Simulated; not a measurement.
**InP: response to strain**

Consider InP in the zinc blende structure (space group F-43m, No. 216).

```yaml
crystal:
  lattice:
    - [0.00000, 2.97976, 2.97976]
    - [2.97976, 0.00000, 2.97976]
    - [2.97976, 2.97976, 0.00000]
  atoms:
    - { symbol: In, position: [0.00000, 0.00000, 0.00000] }
    - { symbol: P, position: [0.25000, 0.25000, 0.25000] }
```

Cartesian axes are those of the cell as printed.

Strains are applied to the cell and any free atomic positions relax.

Computed with PBE (PAW; 420 eV plane waves; no SOC).

Candidates:
(a) uniaxial strain ε_zz = +1.50 %
(b) uniaxial strain ε_zz = +3.00 %
(c) uniaxial strain ε_zz = +0.50 %

Before the change:

| Property | Value |
|---|---|
| Band gap | 0.44 eV |

Q: Order them by band gap, lowest first.

A: (b) uniaxial strain ε_zz = +3.00 % (0.23 eV), (a) uniaxial strain ε_zz = +1.50 % (0.34 eV), (c) uniaxial strain ε_zz = +0.50 % (0.41 eV)

Stability against distortions was not tested. A zero or small gap of InP under uniaxial strain ε_zz = +3.00 % can be the functional's error rather than a property of the material.
